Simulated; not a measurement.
Consider Ge in the diamond structure (space group Fd-3m, No. 227; a = 5.762 Å). Axes: x, y, z lie along the cube axes.

The values are results of PBE, scalar-relativistic without spin-orbit coupling, not measurements.

Before the change:

- Volume per atom: 23.91 Å³
- Pressure: 0.0 GPa
- Band gap: zero

The change: compressive biaxial strain of 0.42 % in the plane normal to [111], as in epitaxy on a mismatched substrate; the out-of-plane cell vector and the atoms relax.

**Question.** Predict the new volume per atom, energy relative to the base, pressure and band gap.

**Answer.** The volume per atom drops by 0.165 Å³ to 23.74 Å³; the energy rises by 0.4 meV/atom; the pressure (mean of the normal stresses, compression positive) goes from zero to 0.4 GPa; the band gap is still zero.

Stability against distortions was not tested. The zero or small gap of Ge can change with the level of theory.
